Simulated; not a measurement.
**Band gap of rock-salt CsH at several levels of theory**

No measured value is used here.

```csv
level (code),value (eV),cell (Å³/atom)
LDA,1.75,28.33
PBEsol,2.07,30.60
r²SCAN,2.68,32.50
r²SCAN-D4,2.64,31.33
r²SCAN+rVV10,2.54,31.04
HSE06,3.27,32.84
PBE0,3.97,32.50
```

Computed values are for a static lattice. Levels without +SOC have no spin–orbit coupling; where heavier elements are present it shifts gaps, mostly down, and can invert bands.  LDA, PBEsol, r²SCAN, r²SCAN-D4, r²SCAN+rVV10, HSE06, PBE0: the gap is read on the k mesh or supercell of the run alone and can be too large. Values are at the level's own relaxed cell; PBE0 at the r²SCAN cell. K meshes differ between the levels. The program's density-functional and Hartree–Fock values are scalar-relativistic unless marked +SOC, with PAW data made under PBE.

The program is a first-principles code.
